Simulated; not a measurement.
```
CELL_PARAMETERS angstrom
      2.72709     0.00000     0.00000
     -1.36354     2.36173     0.00000
      0.00000     0.00000    26.63034
ATOMIC_POSITIONS crystal
  Os 0.00000 0.00000 0.00000
  Os 0.33333 0.66667 0.08185
  Os 0.66667 0.33333 0.16679
  Os 0.00000 0.00000 0.25000
  Os 0.33333 0.66667 0.33321
  Os 0.66667 0.33333 0.41815
  Os 0.00000 0.00000 0.50000
  Os 0.66667 0.33333 0.58185
  Os 0.33333 0.66667 0.66679
  Os 0.00000 0.00000 0.75000
  Os 0.66667 0.33333 0.83321
  Os 0.33333 0.66667 0.91815
```

Calculation: PBE (plane waves to 420 eV, PAW). Scalar-relativistic, without spin–orbit coupling. Its k-point mesh 27×27×4, Fermi–Dirac width 0.1 eV.

This stack holds a planar fault. Which, and at what energy?

2 × twin boundary in 3C of Os (in a parent form that need not be the stable one), layers hccccchccccc; about -255 mJ/m² each.
